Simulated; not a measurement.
# LiTaO3: uniaxial strain ε_xx = −1.37 %

Take LiTaO$_{3}$ (space group R3c, No. 161) as the base.

```xyz
10
Lattice="2.5955 1.4985 4.6381 -2.5955 1.4985 4.6381 0.0000 -2.9970 4.6381" Properties=species:S:1:pos:R:3 pbc="T T T"
Li     0.0000     0.0000     9.8222
Li     0.0000     0.0000     2.8650
Ta     0.0000     0.0000    13.7462
Ta     0.0000     0.0000     6.7891
O     -0.6315     1.4570     8.1440
O      1.5775    -0.1817     8.1440
O     -0.9461    -1.2754     8.1440
O      1.0179     1.3169     5.8249
O      0.6315    -1.5400     5.8249
O     -1.6494     0.2231     5.8249
```

Cartesian axes are those of the cell as printed.

Now apply this change: uniaxial strain ε_xx = −1.37 %, all other strain components held at zero, atoms relaxed at fixed cell.

Computed with DFT with PBE, PAW potentials and a 420 eV plane-wave cutoff, scalar-relativistic without spin-orbit coupling, earlier PAW set. k-mesh 8×8×8 (Γ-centred); smearing 0.05 eV (Fermi–Dirac).

The volume per atom drops by 0.148 Å³ (10.82 Å³ → 10.68 Å³) and the space group goes from R3c (No. 161) to Cc (No. 9). The shortest interatomic distance decreases by 0.0074 Å (1.924 Å → 1.916 Å) and the energy increases by 1.4 meV/atom. The pressure (mean of the normal stresses, compression positive) goes from zero to 1.65 GPa and the band gap stays 3.80 eV (an upper bound: an edge found on the path is not a true extremum; both cells). The stress (xx, yy, zz, yz, xz, xy; compression positive) amounts to (3.11, 0.75, 1.11, -0.07, 0.00, 0.00) GPa.

Cost of the whole job for the changed cell (relaxation, final SCF and bands): about 18 core-minutes (a rough figure).

Spin-orbit coupling, missing from the scalar runs, can matter with Ta. No phonon test of stability was made.
